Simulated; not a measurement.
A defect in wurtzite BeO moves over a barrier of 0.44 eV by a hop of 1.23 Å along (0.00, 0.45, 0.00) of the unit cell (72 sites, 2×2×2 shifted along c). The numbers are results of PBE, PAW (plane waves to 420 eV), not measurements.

Barriers are those of the lowest checked hop between equivalent sites, from the lowest site run (climbing-image NEB, static, fixed cells, no finite-size terms; on the finer meshes named, energies are single points at the band's geometries). One hop need not carry long-range diffusion, and untried routes could be lower. Saddle orders were checked for a part of the study's bands only and are not shown. Vacancies start on their lattice site; split forms were not set up. Charge states are imposed.

Question: Which of these computed defects is it?
A. Be vacancy, charge -2
B. O vacancy, charge +2
C. interstitial Cu, charge +1
D. interstitial H, charge -1

Answer: C, interstitial Cu, charge +1. The others have 2.16 eV (O vacancy, charge +2), 1.22 eV (interstitial H, charge -1), 1.54 eV (Be vacancy, charge -2).
